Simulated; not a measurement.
Base system: IrO₂ in the rutile structure (space group P4_2/mnm, No. 136; a = 4.529 Å, c = 3.180 Å). Axes: x, y, z lie along a, b, c of the conventional cell.

(Cell as relaxed with PBE.)

Levels (PAW, earlier PAW set): PBE (420 eV, no SOC); r2SCAN (500 eV, scalar-relativistic without spin-orbit coupling).

Each level relaxes its own structure.

```csv
base,PBE,r2SCAN
volume per atom,10.87 Å³,10.61 Å³
lattice parameter a,8.559 bohr,8.480 bohr
band gap,zero,zero
```

One thing is altered: biaxial strain +1.27 %, plane normal [001], relaxed out of plane (Cartesian); in-plane vectors clamped, the third vector and the atoms free.

| quantity | PBE | r2SCAN |
|---|---|---|
| pressure (mean of the normal stresses, compression positive) | -3.5 GPa | -3.9 GPa |
| shortest interatomic distance | 3.765 bohr | 3.731 bohr |
| band gap | zero | zero |

PBE's pressure lies 0.4 GPa above r2SCAN's; PBE's shortest interatomic distance lies 0.034 bohr above r2SCAN's (0.9 %); the two agree on the band gap. Neither level is exact; r2SCAN is the comparison here, not a measurement.

No phonon test of stability was made. No Hubbard U is applied, and correlation can decide whether such a compound is a metal. The final runs are not spin-polarised.
